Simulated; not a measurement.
A periodic model of molten Pb$_{12}$Si$_{12}$O$_{36}$: The frame is taken from the liquid, at a set temperature of 1500 K (mean kinetic temperature of the stretch 1581 K), run with the CHGNet potential and a short-range wall. O atoms were pushed apart under 1.9 Å during the dynamics, to hinder bonds among them. The volume is set by the preparation, not predicted. It is a model cell: composition and starting density were chosen by hand, and all elements were melted together. The stretch lasted under a few ps.

```xyz
60
Lattice="10.0724 0.0000 0.0000 0.0000 10.0724 0.0000 0.0000 0.0000 10.0724" Properties=species:S:1:pos:R:3 pbc="T T T"
Pb     7.8811     5.1234     5.9641
Pb     5.9048     9.2436     9.5718
Pb     7.4835     1.7003     1.1112
Pb     2.8266     2.3930     7.7370
Pb     9.9884     3.0043     9.4141
Pb     1.6134     5.3771     5.5289
Pb     6.3577     1.5139     5.0491
Pb     5.0052     7.6236     6.5108
Pb     0.6052     9.5249     2.5276
Pb     3.3973     3.3670     1.8047
Pb     6.9413     5.0814     2.0993
Pb     2.3832     6.8101     9.8507
Si     7.2577     8.2513     3.0171
Si     4.2608     8.7704     2.5207
Si     0.5247     0.0508     9.5337
Si     1.2019     2.6087     4.8048
Si     2.4173     6.7074     2.6606
Si     8.2131     8.3338     5.3298
Si     1.0480     8.3257     6.8195
Si     9.4950     3.4014     3.0808
Si     4.7423     4.8604     9.1131
Si     6.8437     2.7977     8.3572
Si     4.3914     4.7291     4.5625
Si     3.1850    10.0561     5.1972
O      5.4082     5.1904     0.5395
O      4.6725     6.3953     8.5779
O      7.1980     8.2271     6.5732
O      9.9663     8.3159     5.4615
O      2.4924     8.8760     6.2475
O      3.3512     7.6985     1.7498
O      7.7537     9.4864     4.1979
O      3.7165     9.1588     3.9731
O      1.4093     7.6808     3.5836
O      3.5097     4.2639     5.9491
O      5.5049     3.8439     8.2013
O      9.2251     0.9401    10.0105
O      2.0595     3.5283     3.9112
O      7.3113     2.5114     6.8436
O      1.3417     6.8590     7.4411
O      7.6436     7.1452     4.2622
O      9.6344     4.6989     4.2781
O      3.0875     4.3478     9.1707
O      2.1256     5.4700     1.5952
O      5.6780     7.9562     2.7565
O      0.9118     8.9139     0.4631
O      3.2095     5.6612     3.7281
O      6.3727     1.1744     9.1590
O      8.2658     8.4505     1.8421
O      9.7813     2.0831     4.0189
O      2.0187     1.0473     4.6520
O      5.6115     5.7670     5.1939
O      4.5762     0.5841     5.9510
O      0.0421     3.3229     1.4560
O      1.5609     1.2679     9.4119
O      7.7558     3.1907     3.0174
O      7.7240     3.8057     9.3633
O      0.6297     9.2985     8.0126
O      1.1623     3.0596     6.4011
O      4.9696     3.6068     3.5391
O      4.7305     0.0797     1.7146
```

Calculation: PBE-D3(BJ), scalar-relativistic without spin-orbit coupling (plane waves to 420 eV, PAW). Sampling: the zone centre alone; Fermi-Dirac width 0.1 eV; no spin polarisation.

**Question.** What static pressure (without the ions' kinetic part) does the frame have on this sampling and cutoff?

**Answer.** -4.2 kbar

**Question.** Give the DFT forces beside those of the CHGNet potential, and the mean absolute difference of the components.

**Answer.** 
| atom | Fx | Fy | Fz | Fx CHGNet | Fy CHGNet | Fz CHGNet |
|---|---|---|---|---|---|---|
| Pb1 | 0.10 | -0.24 | -0.68 | -0.10 | -0.19 | -0.47 |
| Pb2 | -0.40 | -0.87 | 0.85 | -0.47 | -0.68 | 0.71 |
| Pb3 | -0.27 | -0.57 | 1.16 | -0.59 | -0.59 | 0.70 |
| Pb4 | 1.42 | 0.37 | -0.10 | 1.22 | 0.24 | 0.04 |
| Pb5 | 1.01 | 1.72 | -1.11 | 0.41 | 1.30 | -0.79 |
| Pb6 | -0.99 | 0.92 | 0.75 | -0.59 | 0.54 | 0.26 |
| Pb7 | 0.30 | 0.33 | -0.98 | 0.25 | 0.31 | -0.78 |
| Pb8 | -0.59 | -1.12 | 0.17 | -0.14 | -0.83 | 0.15 |
| Pb9 | -1.08 | 0.06 | 1.38 | -0.87 | 0.14 | 1.02 |
| Pb10 | -1.21 | 0.13 | -0.07 | -0.79 | 0.07 | 0.21 |
| Pb11 | -0.18 | 0.96 | 0.03 | -0.24 | 0.85 | 0.23 |
| Pb12 | -0.52 | -0.55 | -3.24 | -0.36 | -0.59 | -2.27 |
| Si13 | 0.71 | 0.31 | 2.04 | 0.70 | 0.42 | 1.32 |
| Si14 | 3.31 | 3.48 | -0.70 | 3.01 | 3.50 | -0.94 |
| Si15 | 0.14 | -1.10 | -1.83 | -0.25 | -1.03 | -1.58 |
| Si16 | -0.84 | -4.45 | 1.33 | -0.76 | -4.19 | 1.33 |
| Si17 | -1.66 | -2.63 | 2.83 | -1.52 | -1.89 | 2.60 |
| Si18 | 1.79 | 0.07 | -0.09 | 1.57 | -0.10 | 0.21 |
| Si19 | -0.87 | -0.99 | -0.53 | -0.99 | -0.58 | -1.05 |
| Si20 | -1.22 | 1.40 | -0.22 | -1.33 | 1.19 | -0.75 |
| Si21 | -2.69 | 2.21 | 1.88 | -2.14 | 1.90 | 2.35 |
| Si22 | -1.75 | 0.39 | 1.03 | -1.37 | -0.02 | 1.08 |
| Si23 | -1.02 | 0.79 | 3.06 | -0.75 | 0.92 | 2.28 |
| Si24 | -0.67 | 0.83 | 1.84 | -0.39 | 0.65 | 1.58 |
| O25 | -1.06 | -1.58 | -0.06 | -1.03 | -1.45 | -0.32 |
| O26 | 0.32 | 1.28 | -1.18 | -0.03 | 1.42 | -1.12 |
| O27 | 1.11 | 0.13 | 0.70 | 0.88 | 0.24 | 0.75 |
| O28 | -2.18 | 0.42 | 2.17 | -1.79 | 0.28 | 2.44 |
| O29 | 0.82 | 1.65 | -1.37 | 0.66 | 1.61 | -1.31 |
| O30 | 0.50 | 0.66 | 0.16 | 0.15 | 0.16 | -0.05 |
| O31 | -0.59 | 0.35 | -0.23 | -0.61 | 0.32 | -0.09 |
| O32 | -0.11 | -0.41 | -0.33 | -0.17 | -0.30 | 0.10 |
| O33 | 1.36 | -1.90 | -2.50 | 1.43 | -2.14 | -2.42 |
| O34 | 2.36 | 0.33 | -1.46 | 1.82 | 0.49 | -1.18 |
| O35 | 1.71 | -2.97 | -1.34 | 1.47 | -2.75 | -1.33 |
| O36 | 0.53 | -1.64 | -0.85 | 0.60 | -1.49 | -0.82 |
| O37 | 0.24 | 0.43 | -2.37 | 0.23 | 0.59 | -2.16 |
| O38 | 0.53 | 0.31 | 0.37 | 0.47 | 0.23 | 0.29 |
| O39 | -0.45 | 0.47 | -0.06 | -0.33 | 0.03 | -0.16 |
| O40 | 1.09 | -0.27 | -0.43 | 1.07 | -0.54 | -0.64 |
| O41 | -1.04 | -1.43 | -1.89 | -0.79 | -1.26 | -1.87 |
| O42 | 1.58 | -0.13 | 0.35 | 1.42 | 0.01 | 0.21 |
| O43 | -0.70 | 1.15 | 0.16 | -0.69 | 1.25 | -0.11 |
| O44 | 0.46 | -0.25 | 0.10 | 0.35 | -0.29 | 0.13 |
| O45 | 0.09 | -0.10 | -0.16 | 0.14 | -0.25 | 0.07 |
| O46 | 2.20 | 1.84 | 0.23 | 1.95 | 1.73 | 0.39 |
| O47 | 0.44 | 3.60 | -1.75 | 0.67 | 3.49 | -1.61 |
| O48 | -0.14 | 0.16 | -1.31 | 0.09 | 0.03 | -1.02 |
| O49 | 2.33 | 0.23 | 1.03 | 2.31 | 0.23 | 1.01 |
| O50 | 0.82 | -0.48 | 1.03 | 0.59 | -0.39 | 0.99 |
| O51 | -0.53 | -1.28 | -0.77 | -0.71 | -1.23 | -0.68 |
| O52 | -2.34 | -0.83 | -0.28 | -2.14 | -0.64 | -0.33 |
| O53 | -1.27 | 0.33 | 4.01 | -1.12 | 0.42 | 3.84 |
| O54 | 0.89 | 0.29 | 0.21 | 1.04 | 0.56 | 0.05 |
| O55 | 1.32 | 0.30 | -0.58 | 1.37 | 0.37 | -0.16 |
| O56 | -0.31 | -2.50 | -0.09 | -0.11 | -2.18 | -0.25 |
| O57 | -1.54 | 1.98 | 1.53 | -1.45 | 1.72 | 1.39 |
| O58 | -1.37 | -0.56 | -1.19 | -1.36 | -0.55 | -1.04 |
| O59 | 0.53 | 0.54 | 0.00 | 0.47 | 0.44 | 0.01 |
| O60 | -0.40 | -1.55 | -0.65 | -0.34 | -1.53 | -0.45 |
(forces in eV/Å)
Mean absolute difference 0.195 eV/Å against an r.m.s. DFT component of 1.33 eV/Å.
